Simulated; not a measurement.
**How far PBE and r2SCAN part for Ge2Sb2Te5, pressure 4.5 GPa**

Base system: Ge2Sb2Te5 (space group P-3m1, No. 164; a = 4.2933 Å, c = 17.6342 Å).

(Cell as relaxed with PBE. This is the layered phase in the Kooi stacking, with weakly bound Te–Te gaps between the blocks. Neither level has a dispersion correction, which matters for c and c/a.)

Levels (PAW): PBE (420 eV, no spin-orbit coupling); r2SCAN (500 eV, scalar-relativistic without spin-orbit coupling).

Each level relaxes its own structure.

| base | PBE | r2SCAN |
|---|---|---|
| volume per atom | 31.28 Å³ | 30.86 Å³ |
| lattice parameter a | 4.293 Å | 4.266 Å |
| band gap | 0.53 eV | 0.52 eV |

One thing is altered: cell and atoms relaxed at a pressure of 4.5 GPa.

| quantity | PBE | r2SCAN |
|---|---|---|
| c/a ratio | 3.971 | 4.001 |
| volume per atom | 27.96 Å³ | 27.78 Å³ |

PBE's c/a ratio lies 0.0305 below r2SCAN's; PBE's volume per atom lies 0.18 Å³ above r2SCAN's (0.6 %). Neither level is exact; r2SCAN is the comparison here, not a measurement.

A case with no gap was solved on a k-mesh chosen for an insulator, which is coarse for it. Spin-orbit coupling, missing from the scalar runs, can matter with Sb and Te. Load acts through the strain it causes; cell and atoms are relaxed under it. Whether these cells are dynamically stable was not tested. The final runs are not spin-polarised.
